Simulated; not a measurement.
System: antifluorite Li₂Te. Method: r²SCAN (plane waves, PAW).

Run with plane-wave cutoff 560 eV, 10×10×10 k mesh, Fermi–Dirac smearing 0.01 eV, scalar-relativistic PAW data made under PBE.

The cell has the measured lattice: a = b = c = 6.517 Å, α = β = γ = 90.00°.

Give the computed band gap and smallest direct gap on the k points sampled.


- band gap: 2.95 eV
- smallest direct gap on the k points sampled: 3.82 eV

Note: cell and atoms aren't relaxed at this level.

Spin–orbit coupling is not included; with these elements it can move the gap by several tenths of an eV or more.

The computed numbers hold no vibrational or temperature effects.

The program is a quantum-chemistry and plane-wave code.
